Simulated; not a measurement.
Start of a relaxation of (CaS)7/(LiBr)7 rock salt (110) superlattice on BaO:

```
CELL_PARAMETERS angstrom
      3.94120     0.00000     0.00000
      0.00000     5.57372     0.00000
      0.00000     0.00000    27.63022
ATOMIC_POSITIONS crystal
  Ca 0.00000 0.00000 0.00000
  S  0.00000 0.50000 0.00000
  Ca 0.50000 0.50000 0.07370
  S  0.50000 0.00000 0.07370
  Ca 0.00000 0.00000 0.14740
  S  0.00000 0.50000 0.14740
  Ca 0.50000 0.50000 0.22109
  S  0.50000 0.00000 0.22109
  Ca 0.00000 0.00000 0.29479
  S  0.00000 0.50000 0.29479
  Ca 0.50000 0.50000 0.36849
  S  0.50000 0.00000 0.36849
  Ca 0.00000 0.00000 0.44219
  S  0.00000 0.50000 0.44219
  Li 0.50000 0.50000 0.51362
  Br 0.50000 0.00000 0.51362
  Li 0.00000 0.00000 0.58277
  Br 0.00000 0.50000 0.58277
  Li 0.50000 0.50000 0.65193
  Br 0.50000 0.00000 0.65193
  Li 0.00000 0.00000 0.72109
  Br 0.00000 0.50000 0.72109
  Li 0.50000 0.50000 0.79025
  Br 0.50000 0.00000 0.79025
  Li 0.00000 0.00000 0.85941
  Br 0.00000 0.50000 0.85941
  Li 0.50000 0.50000 0.92857
  Br 0.50000 0.00000 0.92857
```

All values below come from PBE (plane waves to 420 eV, PAW). No spin–orbit coupling. Its k-point mesh 6×4×1, Fermi–Dirac width 0.01 eV.

Held fixed: cell quantities a, b, angles; free forces relaxed under 0.02 eV/Å.

**Question.** What does it relax into, and how much energy is released?

**Answer.** The energy falls by 0.496 eV, and the end has space group Pmmm, which the start had and the run cannot lower.

```
CELL_PARAMETERS angstrom
      3.94120     0.00000     0.00000
      0.00000     5.57372     0.00000
      0.00000     0.00000    28.09899
ATOMIC_POSITIONS crystal
  Ca 0.00000 0.00000 0.00479
  S  0.00000 0.50000 0.00161
  Ca 0.50000 0.50000 0.07400
  S  0.50000 0.00000 0.07528
  Ca 0.00000 0.00000 0.14855
  S  0.00000 0.50000 0.14804
  Ca 0.50000 0.50000 0.22109
  S  0.50000 0.00000 0.22109
  Ca 0.00000 0.00000 0.29364
  S  0.00000 0.50000 0.29415
  Ca 0.50000 0.50000 0.36819
  S  0.50000 0.00000 0.36691
  Ca 0.00000 0.00000 0.43740
  S  0.00000 0.50000 0.44058
  Li 0.50000 0.50000 0.49880
  Br 0.50000 0.00000 0.51543
  Li 0.00000 0.00000 0.58861
  Br 0.00000 0.50000 0.58272
  Li 0.50000 0.50000 0.64933
  Br 0.50000 0.00000 0.65251
  Li 0.00000 0.00000 0.72109
  Br 0.00000 0.50000 0.72109
  Li 0.50000 0.50000 0.79286
  Br 0.50000 0.00000 0.78968
  Li 0.00000 0.00000 0.85358
  Br 0.00000 0.50000 0.85946
  Li 0.50000 0.50000 0.94339
  Br 0.50000 0.00000 0.92675
```
